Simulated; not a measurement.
**Effect of pressure −2 GPa on BaF2**

Start from BaF₂ (space group P6_3/mmc, No. 194; a = 4.358 Å, c = 5.996 Å; a cell from a computed database, its experimental status unchecked).

One thing is altered: a negative pressure, −2 GPa.

Computed with PBEsol (PAW, without spin-orbit coupling). Γ-centred 9×9×6 mesh, Fermi–Dirac width 0.05 eV.

The volume per atom goes up by 0.71 Å³, from 16.43 Å³ to 17.14 Å³ and the density decreases by 0.24 g/cm³ (5.90 g/cm³ → 5.66 g/cm³). The lattice parameter a goes up by 0.036 bohr (8.235 bohr → 8.271 bohr) and the c/a ratio goes up by 0.041 to 1.417. The shortest interatomic distance goes up by 0.021 bohr, from 4.754 bohr to 4.775 bohr and the enthalpy H = E + PV relative to the base's energy comes out as -0.21 eV/atom. The band gap grows by 0.05 eV to 6.03 eV and the gap character becomes direct at Γ (base: indirect, Γ → K). The width of the top valence band shrinks by 0.094 eV (0.65 eV → 0.55 eV) and the electron mass changes from 0.55 mₑ along c, 0.62 mₑ across (at K) to 0.30 mₑ along c, 0.68 mₑ across (at Γ). The valence-band top at Γ (three highest levels, from the VBM) goes from 0.00, -0.27, -0.27 eV to 0.00, -0.21, -0.21 eV.

Final structure:

```
CELL_PARAMETERS angstrom
      4.37693     0.00000     0.00000
     -2.18846     3.79053     0.00000
      0.00000     0.00000     6.20016
ATOMIC_POSITIONS crystal
  Ba 0.33333 0.66667 0.25000
  Ba 0.66667 0.33333 0.75000
  F  0.00000 0.00000 0.50000
  F  0.00000 0.00000 0.00000
  F  0.66667 0.33333 0.25000
  F  0.33333 0.66667 0.75000
```

Cost of the whole job for the changed cell (relaxation, final SCF and bands): around 40 core-seconds (rough).

Load acts through the strain it causes; cell and atoms are relaxed under it. Masses are band curvatures over ±0.01 Å⁻¹ around the edge. Whether these cells are dynamically stable was not tested.
